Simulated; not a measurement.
A 97-atom cell of Al interstitial in monoclinic HfO2, charge +3, off equilibrium (a step of a relaxation). These are PBE, PAW (plane waves to 420 eV) values and carry that method's errors. 2×2×2 shifted k-points, no spin polarisation. The relaxation began from host sites, with small random moves. Other starts of this defect can end lower.

```
97
Lattice="10.323 0.000 0.003 0.000 10.424 0.000 -1.800 0.000 10.552" Properties=species:S:1:pos:R:3 pbc="T T T"
Hf     1.283     0.076     1.097
Hf     0.759     2.368     3.800
Hf     3.613     2.808     1.590
Hf     3.029     5.012     4.187
O     -0.417     0.881     4.436
O      0.025     1.753     1.755
O      1.442     3.870     5.125
O      1.788     3.868     2.326
O      2.329     1.256     2.751
O      2.736     1.415     0.125
O      4.204     3.488     3.444
O      4.662     4.324     0.785
Hf     0.354     0.164     6.328
Hf    -0.024     2.326     8.746
Hf     2.625     2.829     6.778
Hf     2.137     5.002     9.427
O     -1.309     1.043     9.831
O     -0.863     1.676     7.025
O      0.404     3.815    10.417
O      1.017     3.934     7.761
O      1.531     1.218     7.955
O      1.915     1.347     5.376
O      3.328     3.506     8.704
O      3.791     4.335     6.053
Hf     1.241     5.629     1.121
Hf     0.768     7.602     3.771
Hf     3.513     8.045     1.554
Hf     3.034    10.186     4.186
O     -0.430     6.107     4.483
O      0.008     6.958     1.849
O      1.458     9.071     5.146
O      1.902     9.110     2.527
O      2.364     6.482     2.760
O      2.818     6.573     0.113
O      4.238     8.714     3.445
O      4.670     9.551     0.794
Hf     0.332     5.443     6.363
Hf    -0.114     7.611     8.987
Hf     2.590     8.036     6.811
Hf     2.153    10.194     9.434
O     -1.334     6.119     9.763
O     -0.866     6.925     7.117
O      0.549     9.088    10.435
O      1.003     9.156     7.787
O      1.471     6.472     8.039
O      1.924     6.544     5.397
O      3.330     8.712     8.719
O      3.785     9.528     6.081
Hf     6.397     0.192     1.097
Hf     5.940     2.371     3.810
Hf     8.432     2.812     1.615
Hf     8.173     4.999     4.210
O      4.740     0.894     4.500
O      5.230     1.701     1.875
O      6.596     3.867     5.186
O      6.996     3.958     2.556
O      7.517     1.274     2.777
O      7.980     1.349     0.139
O      9.365     3.482     3.434
O      9.928     4.217     0.821
Hf     5.506     0.206     6.389
Hf     5.049     2.384     9.005
Hf     7.725     2.819     6.818
Hf     7.265     5.024     9.414
O      3.848     0.907     9.765
O      4.318     1.720     7.122
O      5.740     3.887    10.473
O      6.175     3.962     7.817
O      6.638     1.269     8.043
O      7.095     1.336     5.418
O      8.534     3.461     8.786
O      8.939     4.306     6.099
Hf     6.389     5.460     1.100
Hf     5.949     7.594     3.755
Hf     8.606     8.053     1.553
Hf     8.172    10.180     4.191
O      4.731     6.103     4.485
O      5.205     6.930     1.846
O      6.605     9.080     5.169
O      7.039     9.161     2.528
O      7.530     6.473     2.764
O      7.993     6.543     0.128
O      9.383     8.715     3.440
O      9.847     9.542     0.812
Hf     5.502     5.450     6.377
Hf     5.042     7.601     9.014
Hf     7.745     8.045     6.826
Hf     7.266    10.217     9.461
O      3.832     6.095     9.746
O      4.301     6.924     7.126
O      5.709     9.095    10.426
O      6.163     9.163     7.826
O      6.642     6.473     8.054
O      7.087     6.559     5.413
O      8.504     8.759     8.732
O      8.948     9.514     6.065
Al     0.826     2.928     0.680
```

### Question
Which atoms (counted from 1) feel the largest forces, and how much energy is released by the end of this relaxation?

### Answer

```json
[
 {"atom": "Hf14", "Fx": "-0.11", "Fy": "0.33", "Fz": "0.53", "size (eV/Å)": "0.64"},
 {"atom": "Hf64", "Fx": "0.30", "Fy": "-0.50", "Fz": "0.22", "size (eV/Å)": "0.63"},
 {"atom": "Hf3", "Fx": "-0.38", "Fy": "-0.21", "Fz": "-0.43", "size (eV/Å)": "0.61"},
 {"atom": "Hf25", "Fx": "0.38", "Fy": "-0.20", "Fz": "-0.29", "size (eV/Å)": "0.52"},
 {"atom": "O71", "Fx": "-0.27", "Fy": "0.20", "Fz": "-0.38", "size (eV/Å)": "0.51"},
 {"atom": "O10", "Fx": "0.42", "Fy": "-0.21", "Fz": "0.16", "size (eV/Å)": "0.50"}
]
```
Relaxation lowers the energy by 0.45 eV.
